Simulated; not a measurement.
A self-consistent single point of a (001) slab of TiB2 (cut from a parent of space group no. 191; 6 atoms in the cell) with the unnamed code.

Method of the run: revPBE, harder PAW files (source: dft) made with PBE (plane waves; the unnamed code).

```xyz
6
Lattice="2.9645 0.0000 0.0000 -1.4823 2.5673 0.0000 0.0000 0.0000 18.8431" Properties=species:S:1:pos:R:3 pbc="T T T"
Ti     0.0000     0.0000     8.6143
Ti     0.0000     0.0000    11.8431
B      0.0000     1.7116     7.0000
B      1.4823     0.8558     7.0000
B      0.0000     1.7116    10.2287
B      1.4823     0.8558    10.2287
```

Reference input (self-consistent single point, DFT, revPBE, plane waves, PAW files made with PBE): kpoints.mp_grid.grid = 17 17 1; hamiltonian.xc = revpbe; hamiltonian.pseudopotentials = {kind: paw} (an earlier, softer set of the program's PAW files); scf.occupations.method = fermi_dirac; scf.occupations.width = 0.0037 Ry. This run's input differs from it in these lines:

Unnamed-code input:
```diff
@@ -18,4 +18,4 @@
   pseudopotentials:
-    paw: { folder: ./paw }
     kind: paw
+    source: dft
 scf:
```

Log, with long lists cut:

```
SCF iter   1: F=—  HF=-5649.031055 eV  |F-HF|=—  |Δ(HF+E_count)|=         —  Δρ=1.29e-1  dr2=1.11e2  ethr=3.10e-3  ⟨swp⟩=9.7  Hψ=5336  notcnv=0
all-band conjugate gradients solve this SCF's bands
preconditioner: auto → LDOS
SCF iter   2: F=—  HF=-5711.903302 eV  |F-HF|=—  |Δ(HF+E_count)|=    6.29e1  Δρ=4.02e-1  dr2=2.00e3  ethr=3.10e-3  ⟨swp⟩=11.6  Hψ=5182  notcnv=0  defer=30  recentre
   [... lines left out ...]
SCF iter  11: F=—  HF=-5634.633331 eV  |F-HF|=—  |Δ(HF+E_count)|=   7.26e-6  Δρ=4.96e-5  dr2=1.20e-5  ethr=8.96e-7  ⟨swp⟩=1.8  Hψ=912  notcnv=0  defer=13
SCF iter  12: F=—  HF=-5634.633354 eV  |F-HF|=—  |Δ(HF+E_count)|=   2.32e-5  Δρ=1.69e-5  dr2=6.82e-7  ethr=3.33e-8  ⟨swp⟩=2.5  Hψ=1272  notcnv=0  defer=13
SCF iter  13: F=—  HF=-5634.633354 eV  |F-HF|=—  |Δ(HF+E_count)|=   2.92e-8  Δρ=5.50e-6  dr2=1.50e-7  ethr=1.89e-9  ⟨swp⟩=2.4  Hψ=1370  notcnv=0  defer=13
SCF iter  14: F=-5634.633354 eV  HF=-5634.633354 eV  |F-HF|=4.40e-9  |Δ(HF+E_count)|=   7.40e-9  Δρ=1.55e-6  dr2=8.19e-9  ethr=2.78e-10  ⟨swp⟩=13.9  Hψ=5084  notcnv=0
SCF 1 converged in 14 iterations: F = -5634.633354 eV  dr2 = 8.19e-9
Free energy (F): -5634.633354 eV
Internal energy: -5634.591536 eV  (E = F + TS)
E sigma→0 (E₀):  -5634.612445 eV
Entropy (-TS):   -0.041818 eV (-6.970 meV/atom)
Fermi energy:    1.905073 eV
--- Forces (eV/Å), atoms counted from 1 ---
  atom   1  Ti     0.00000000    -0.00000000    -0.98383940
  atom   2  Ti     0.00000000    -0.00000000    -0.22636501
  atom   3  B     -0.00000000    -0.00000000     0.23063304
  atom   4  B     -0.00000000     0.00000000     0.23063304
  atom   5  B      0.00000000    -0.00000000     0.37446684
  atom   6  B      0.00000000     0.00000000     0.37446684
--- Stress (GPa, compression-positive) ---
        4.904489       0.000000       0.000000
        0.000000       4.904489      -0.000000
        0.000000      -0.000000      -0.308800
  P = ⅓ Tr σ = 3.1667 GPa (31.667 kbar)
  The stress holds the Pulay correction. Without it, at fixed plane waves, as pw.x and ABINIT print it: P = 3.1582 GPa
```

The run converged in 14 iterations. Against the reference run the largest force hardly changes (0.983 to 0.984 eV/Å). The full log also holds: “WARN basis.ecutwfc = 740 eV, the default”.

The starting cell comes from a database of computed structures (which also holds hypothetical and non-ambient phases and stackings), without a prior relaxation at this level. The slab is cut from that crystal, and its faces are unrelaxed. Its lattice was rescaled in the plane by a random factor within 2.5 % of one. Spin polarisation is off. The two faces of this cut differ, and no dipole correction was used.

Cost on one core of a shared machine: roughly 50 s.
